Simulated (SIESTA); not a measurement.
Convergence test for Zn (P6_3/mmc, 4 atoms in the cell)

```yaml
crystal:
  lattice:
    - [2.73208, 0.00000, 0.00000]
    - [-1.36604, 2.36605, 0.00000]
    - [0.00000, 0.00000, 8.79049]
  atoms:
    - { symbol: Zn, position: [0.00000, 0.00000, 0.00000] }
    - { symbol: Zn, position: [0.00000, 0.00000, 0.50000] }
    - { symbol: Zn, position: [0.33333, 0.66667, 0.25000] }
    - { symbol: Zn, position: [0.66667, 0.33333, 0.75000] }
```

Method of the run: GGA PBE, numerical atomic orbitals TZP, PseudoDojo PBE standard norm-conserving potentials (rewritten from UPF to PSML) (SIESTA 5.4.2).

The starting cell was generated: these elements placed on a structure prototype, without a prior relaxation; it need not be a known phase or ordering of this composition. Its lattice was rescaled by a random factor within 2.5 % of one. Values carry the incompleteness of an atom-centred basis.

Held fixed: XC.functional = GGA; XC.authors = PBE; potentials = PseudoDojo PBE standard; PAO.BasisSize = TZP; PAO.EnergyShift = 0.005 Ry; MeshCutoff = 300 Ry; OccupationFunction = FD; ElectronicTemperature = 1160.45 K; MaxSCFIterations = 150; SCF.Mixer.Method = Broyden; SCF.Mixer.Weight = 0.2; SCF.Mixer.History = 6; SCF.DM.Tolerance = 1.0E-05.

ΔF is the free energy per atom less that of the last row (34 34 9).

The series runs over kgrid.MonkhorstPack = 1 1 1; 3 3 1; 4 4 2; 5 5 2; 6 6 2; 8 8 2; 9 9 3; 11 11 3; 13 13 4; 15 15 4; 18 18 5; 22 22 6; 27 27 8; 34 34 9.

Task: From which setting on does the energy stay within 10 meV/atom of the last one?

Result: From kgrid.MonkhorstPack = 13 13 4 on; the one before it is off by 13 meV/atom.

| kgrid.MonkhorstPack | ΔF (meV/atom) | pressure (GPa) | k-points | iterations |
|---|---|---|---|---|
| 1 1 1 | -7014.4 | -63.18 | 1 | 15 |
| 3 3 1 | 596.5 | 2.69 | 5 | 19 |
| 4 4 2 | -84.5 | -1.15 | 23 | 17 |
| 5 5 2 | -40.5 | -1.73 | 28 | 16 |
| 6 6 2 | 52.4 | -0.39 | 46 | 14 |
| 8 8 2 | -16.4 | -0.93 | 77 | 16 |
| 9 9 3 | 4.5 | -0.93 | 122 | 16 |
| 11 11 3 | -12.8 | -0.92 | 182 | 16 |
| 13 13 4 | 6.0 | -0.76 | 345 | 16 |
| 15 15 4 | -1.97 | -0.99 | 458 | 16 |
| 18 18 5 | -0.86 | -0.92 | 858 | 16 |
| 22 22 6 | 0.32 | -0.84 | 1532 | 16 |
| 27 27 8 | -0.09 | -0.81 | 2930 | 16 |
| 34 34 9 | 0.00 | -0.82 | 5360 | 16 |
